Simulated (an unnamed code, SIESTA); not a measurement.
An unnamed-code input for a self-consistent single point of ScBPt₃ (Pm-3m, 5 atoms in the cell) (DFT, PBEsol with spin-orbit coupling, plane waves, PAW files made with PBE):

Unnamed-code input:
```yaml
crystal:
  lattice:
    - [4.27025800, 0.00000000, 0.00000000]
    - [0.00000000, 4.27025800, 0.00000000]
    - [0.00000000, 0.00000000, 4.27025800]
  atoms:
    - { symbol: Sc, position_ang: [0.00000000, 0.00000000, 0.00000000] }
    - { symbol: B, position_ang: [2.13512900, 2.13512900, 2.13512900] }
    - { symbol: Pt, position_ang: [0.00000000, 2.13512900, 2.13512900] }
    - { symbol: Pt, position_ang: [2.13512900, 0.00000000, 2.13512900] }
    - { symbol: Pt, position_ang: [2.13512900, 2.13512900, 0.00000000] }
basis:
  ecutwfc: 420.0
kpoints:
  mp_grid:
    grid: [5, 5, 5]
hamiltonian:
  xc: pbesol
  pseudopotentials:
    paw: { folder: ./paw }
    kind: paw_fr
magnetization:
  noncollinear: true
  spin_orbit: true
scf:
  occupations:
    method: gaussian
    width: 0.05
output:
  forces: true
  eigenvalues: true
  stress: true
```

Question: Give the SIESTA input for the same structure, mesh, smearing and functional.

Answer: This is the input that was run; spellings and numerical settings could be chosen otherwise.

```
# files in the folder: Sc.psml B.psml Pt.psml (PseudoDojo PBEsol fully relativistic)
SystemName  ScBPt3
SystemLabel scbpt3

NumberOfAtoms                5
NumberOfSpecies              3
%block ChemicalSpeciesLabel
  1 21 Sc
  2 5 B
  3 78 Pt
%endblock ChemicalSpeciesLabel
LatticeConstant              4.270258 Ang
%block LatticeVectors
     1.000000000    0.000000000    0.000000000
     0.000000000    1.000000000    0.000000000
     0.000000000    0.000000000    1.000000000
%endblock LatticeVectors
AtomicCoordinatesFormat      ScaledCartesian
%block AtomicCoordinatesAndAtomicSpecies
     0.000000000    0.000000000    0.000000000  1
     0.500000000    0.500000000    0.500000000  2
     0.000000000    0.500000000    0.500000000  3
     0.500000000    0.000000000    0.500000000  3
     0.500000000    0.500000000    0.000000000  3
%endblock AtomicCoordinatesAndAtomicSpecies

XC.functional                GGA
XC.authors                   PBEsol
PAO.BasisSize                TZP
PAO.EnergyShift              0.01 Ry
MeshCutoff                   400 Ry
%block kgrid.MonkhorstPack
    5   0   0  0.0
    0   5   0  0.0
    0   0   5  0.0
%endblock kgrid.MonkhorstPack
OccupationFunction           MP
OccupationMPOrder            0
ElectronicTemperature        0.05 eV
Spin                         spin-orbit
%block DM.InitSpin
  1 0.00 0.00 0.00
  2 0.00 0.00 0.00
  3 0.00 0.00 0.00
  4 0.00 0.00 0.00
  5 0.00 0.00 0.00
%endblock DM.InitSpin

MaxSCFIterations             150
SCF.Mixer.Method             Broyden
SCF.Mixer.Weight             0.1
SCF.Mixer.History            8
SCF.DM.Tolerance             1.0E-05
Diag.ParallelOverK           true
WriteForces                  true
Charge.Mulliken              end
```

Basis settings and potentials, where a program has them, do not carry over. This input uses DFT, GGA PBEsol with spin-orbit coupling, numerical atomic orbitals TZP, PseudoDojo PBEsol fully relativistic norm-conserving potentials (rewritten from UPF to PSML). Both were run without starting moments and stayed non-magnetic. This doesn't test for a magnetic state, as the unnamed code holds the exchange–correlation magnetic field at zero in such a run.

On SIESTA: the starting cell comes from a database of computed structures (which also holds hypothetical and non-ambient phases and stackings), without a prior relaxation at this level. Its lattice was rescaled by a random factor within 2.5 % of one. Values carry the incompleteness of an atom-centred basis. With a pressure of about -22 GPa the cell is away from its equilibrium volume at this level.

On the unnamed code: the starting cell comes from a database of computed structures (which also holds hypothetical and non-ambient phases and stackings), without a prior relaxation at this level. Its lattice was rescaled by a random factor within 2.5 % of one. With a pressure of about -9 GPa the cell is away from its equilibrium volume at this level.
